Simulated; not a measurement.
Starting geometry of a relaxation of a model of amorphous Al45O72H9, as a machine-learned potential (CHGNet) left it. It is a model cell: composition and starting density were chosen by hand, and all elements were melted together.

```
CELL_PARAMETERS angstrom
     10.64792     0.00000     0.00000
      0.00000    10.64792     0.00000
      0.00000     0.00000    10.64792
ATOMIC_POSITIONS crystal
  Al 0.44647 0.93310 0.22822
  Al 0.55798 0.40486 0.20173
  Al 0.59928 0.61606 0.37562
  Al 0.42746 0.71243 0.59530
  Al 0.88876 0.66911 0.28299
  Al 0.87760 0.20579 0.22312
  Al 0.13301 0.18609 0.01585
  Al 0.18396 0.53939 0.65128
  Al 0.15050 0.77424 0.87758
  Al 0.46868 0.84386 0.98866
  Al 0.91305 0.72254 0.99470
  Al 0.28369 0.99440 0.48003
  Al 0.03256 0.43333 0.37915
  Al 0.79625 0.51785 0.84275
  Al 0.94939 0.86034 0.71146
  Al 0.26954 0.00248 0.85431
  Al 0.90635 0.59101 0.54976
  Al 0.73721 0.37057 0.43752
  Al 0.63840 0.13007 0.30442
  Al 0.43320 0.17075 0.09293
  Al 0.75579 0.79481 0.49647
  Al 0.69219 0.79939 0.80618
  Al 0.37625 0.28102 0.83721
  Al 0.08933 0.25403 0.75610
  Al 0.24677 0.40537 0.15777
  Al 0.33943 0.46734 0.40135
  Al 0.36435 0.64182 0.18618
  Al 0.73988 0.90381 0.18506
  Al 0.94758 0.45046 0.09617
  Al 0.37805 0.59435 0.87617
  Al 0.77276 0.04779 0.66195
  Al 0.16338 0.48594 0.92559
  Al 0.70944 0.29909 0.70783
  Al 0.24602 0.25662 0.50540
  Al 0.54541 0.93349 0.47365
  Al 0.08627 0.10670 0.29080
  Al 0.84805 0.22748 0.95035
  Al 0.63784 0.65724 0.07459
  Al 0.56829 0.07078 0.88261
  Al 0.18454 0.88699 0.10929
  Al 0.48144 0.22167 0.54950
  Al 0.17508 0.70626 0.44254
  Al 0.94661 0.19982 0.49832
  Al 0.00866 0.88729 0.37056
  Al 0.51835 0.46752 0.64587
  O  0.25963 0.68193 0.58915
  O  0.83792 0.84276 0.31972
  O  0.55918 0.23750 0.19337
  O  0.71019 0.94871 0.54307
  O  0.47559 0.01193 0.03880
  O  0.90030 0.54359 0.71059
  O  0.91394 0.76887 0.57215
  O  0.85511 0.87929 0.04838
  O  0.57391 0.89203 0.86269
  O  0.95708 0.51068 0.24991
  O  0.00202 0.19560 0.89051
  O  0.25463 0.56023 0.07633
  O  0.08846 0.23614 0.58955
  O  0.03938 0.72419 0.33968
  O  0.41694 0.04600 0.78973
  O  0.79998 0.34403 0.84770
  O  0.33312 0.12474 0.58027
  O  0.47913 0.66815 0.98354
  O  0.20704 0.62283 0.82631
  O  0.10944 0.94523 0.24343
  O  0.73010 0.10876 0.96234
  O  0.29475 0.63443 0.34468
  O  0.80837 0.66397 0.13637
  O  0.39705 0.30769 0.43098
  O  0.49211 0.22425 0.93984
  O  0.48444 0.55867 0.49769
  O  0.60319 0.96324 0.28591
  O  0.44830 0.60383 0.72599
  O  0.59524 0.76948 0.43885
  O  0.61359 0.82447 0.09764
  O  0.77408 0.07548 0.18927
  O  0.53479 0.63779 0.22155
  O  0.68184 0.71791 0.65824
  O  0.39317 0.91430 0.38728
  O  0.15338 0.88043 0.48581
  O  0.07125 0.56381 0.51310
  O  0.18909 0.40761 0.32018
  O  0.34446 0.81804 0.14877
  O  0.36711 0.08043 0.21964
  O  0.78856 0.63319 0.42610
  O  0.82618 0.21013 0.61265
  O  0.76700 0.23171 0.35515
  O  0.32724 0.43280 0.88692
  O  0.10100 0.42381 0.76955
  O  0.66017 0.47600 0.74027
  O  0.84924 0.31507 0.09657
  O  0.95473 0.01594 0.64656
  O  0.97048 0.05060 0.40880
  O  0.80357 0.91811 0.77642
  O  0.26209 0.42557 0.56183
  O  0.73841 0.67129 0.90883
  O  0.02564 0.15583 0.14446
  O  0.62463 0.34143 0.55685
  O  0.21428 0.13113 0.38871
  O  0.65108 0.45831 0.32812
  O  0.55865 0.10985 0.45648
  O  0.18649 0.02110 0.00162
  O  0.93649 0.54568 0.96048
  O  0.88833 0.42412 0.48518
  O  0.15110 0.91086 0.75311
  O  0.45092 0.31843 0.69442
  O  0.39974 0.44771 0.22768
  O  0.62685 0.47498 0.06148
  O  0.64807 0.13998 0.74005
  O  0.44629 0.87703 0.61077
  O  0.28161 0.25491 0.08446
  O  0.99781 0.26588 0.34638
  O  0.98384 0.76111 0.83745
  O  0.22846 0.19147 0.83440
  O  0.09849 0.38296 0.04771
  O  0.31112 0.83902 0.90619
  O  0.09053 0.76912 0.03784
  H  0.84633 0.94370 0.98371
  H  0.60804 0.43154 0.98306
  H  0.43466 0.98367 0.71868
  H  0.67683 0.62611 0.67394
  H  0.97722 0.49282 0.73474
  H  0.31974 0.11896 0.29066
  H  0.73165 0.09148 0.05758
  H  0.99478 0.01514 0.56323
  H  0.17893 0.88807 0.66687
```

These are PBE, scalar-relativistic without spin-orbit coupling (plane waves to 420 eV, PAW) values and carry that method's errors. Sampling: the zone centre alone; Fermi-Dirac width 0.02 eV; no spin polarisation. The cell may change its shape at fixed volume.

Cut-offs for bonds: Al-Al 2.66 Å, Al-O 2.36 Å, Al-H 1.82 Å, O-O 1.58 Å, O-H 1.22 Å, H-H 0.90 Å. Two cations that share two anions don't count as bonded, nor two that share one unless they lie closer than Al-Al 2.59 Å.

What does the relaxation do?

The energy falls by 16 meV/atom in 48 steps, and the largest force component goes from 0.31 to 0.023 eV/Å. The run converged. Stress components of up to 2.8 GPa stay. Mean coordination at one set of cut-offs (metal atoms count anions alone where O, N, F or Cl are present): Al 4.91 to 4.93, O 3.19 to 3.21, H 1.00 to 1.00.

Which 6 atoms move most, and how (Å, apart from the cell's own change and a common shift)?


| atom | dx | dy | dz |
|---|---|---|---|
| H118 | 0.96 | 0.05 | 0.71 |
| H120 | 0.62 | -0.97 | -0.09 |
| H125 | 0.84 | -0.37 | 0.31 |
| H126 | 0.70 | -0.36 | 0.18 |
| O60 | -0.14 | 0.49 | 0.27 |
| Al43 | 0.18 | -0.45 | 0.19 |
